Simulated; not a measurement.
The parent structure is GaN in the zinc blende structure (space group F-43m, No. 216).

```xyz
2
Lattice="0.0000 2.2744 2.2744 2.2744 0.0000 2.2744 2.2744 2.2744 0.0000" Properties=species:S:1:pos:R:3 pbc="T T T"
N      3.4116     3.4116     3.4116
Ga     0.0000     0.0000     0.0000
```

Cartesian axes are those of the cell as printed.

Calculations: PBE (PAW; 420 eV plane waves; no spin-orbit coupling), earlier PAW set.

It is then changed as follows: the cell is stretched by 0.53 % along x with no lateral relaxation; the atoms relax in the strained cell.

Problem. Predict the stress tensor and what it implies for the stiffness.

Solution. Stress of the strained cell less that of the base (GPa, compression positive):
```
  -1.34    0.00    0.00
   0.00   -0.68    0.00
   0.00    0.00   -0.68
```

Then −Δσ_ii/ε with ε = 0.0053 gives relaxed-ion elastic constants: C11 ≈ 252 GPa, C12 ≈ 128 GPa and C13 ≈ 128 GPa.

No phonon test of stability was made. This is not the structure that GaN has at room temperature and ambient pressure.
